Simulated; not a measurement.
Defect migration in spinel MgAl2O4: interstitial H, charge state -1. The step: a direct jump of one H atom; the atom moves 2.88 Å along (0.00, -0.25, -0.25) of the unit cell; the moving atom starts with neighbours 2 Mg at 1.68 Å and ends with 2 Mg at 1.68 Å. DFT values are from the program (plane-wave PAW, 420 eV unless said) in a cell of 56 host sites, spin-restricted, static, with no finite-size correction. The charge state is imposed; whether it is stable for some Fermi level was not computed. Sites that were not tried may lie lower. For the PBE band: the saddle point's order was not checked.

```json
[
 {"Level": "CHGNet universal potential (has no charge state), its own band", "Forward barrier (eV)": "0.03", "Cost of the band or of the saddle's single point": "-"},
 {"Level": "PBE, the Γ point alone, band relaxed", "Forward barrier (eV)": "0.44", "Cost of the band or of the saddle's single point": "very roughly 16 core-minutes"},
 {"Level": "PBE, a 2×2×2 k-point mesh shifted by half a step, same geometries", "Forward barrier (eV)": "0.39", "Cost of the band or of the saddle's single point": "about 60 core-seconds (a rough figure)"},
 {"Level": "r2SCAN at 500 eV, the Γ point alone, same geometries", "Forward barrier (eV)": "0.49", "Cost of the band or of the saddle's single point": "around 30 core-seconds (rough)"}
]
```

The program is a first-principles code.
